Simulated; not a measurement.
Consider the strain energy of Zn, cell A over cell B. The value is E(A) − E(B), in meV per atom.

A: Zn (hcp, P6₃/mmc), 2 atoms in the cell, strained: lattice held at the given values, k-point mesh 20×20×9 on the run's own vectors.
```
CELL_PARAMETERS angstrom
      2.59415     0.00000     0.00000
     -1.29707     2.24660     0.00000
      0.00000     0.00000     5.18829
ATOMIC_POSITIONS crystal
  Zn 0.33333 0.66667 0.25000
  Zn 0.66667 0.33333 0.75000
```

B: Zn (hcp, P6₃/mmc), 2 atoms in the cell, strained: lattice held at the given values, k-point mesh 20×20×9 on the run's own vectors.
```
Zn
1.0
    2.65292     0.00000     0.00000
   -1.32646     2.29749     0.00000
    0.00000     0.00000     4.96096
Zn
2
Direct
  0.33333   0.66667   0.25000
  0.66667   0.33333   0.75000
```

Computed with an electronic-structure code (plane waves, PAW), its PAW set soft_1, cutoff 420 eV, 500 eV for r2SCAN. The structures are at rest with PBE+D3(BJ), within the held lattices; other levels are single points on them. Neutral cells; Fermi-Dirac smearing of at most 0.10 eV in the solids, energies taken to zero width. The lattices are those relaxed with PBE+D3(BJ) or held as stated, so at other levels the solids can be strained, which adds to the spread. A dispersion term (D3(BJ), or D4 for r2SCAN) was computed beside these levels and is taken off wherever the name lacks it. Nuclei at rest; no vibrational terms.

Question: Estimate the value that r2SCAN returns for this input.

Answer: -7 meV/atom for A less B, so Zn (hcp, P6₃/mmc) (A) lies lower.

Question: List the value at the remaining levels and say how far they part.

Answer: 
```json
[
 {"Level": "PBE", "value (meV/atom)": "0", "less r2SCAN": "7"},
 {"Level": "PBE+D3(BJ)", "value (meV/atom)": "-1", "less r2SCAN": "6"},
 {"Level": "r2SCAN+D4", "value (meV/atom)": "-7", "less r2SCAN": "0"}
]
```

The levels span 7 meV/atom, from r2SCAN (-7) to PBE (0).

The program is a quantum-chemistry and plane-wave code.
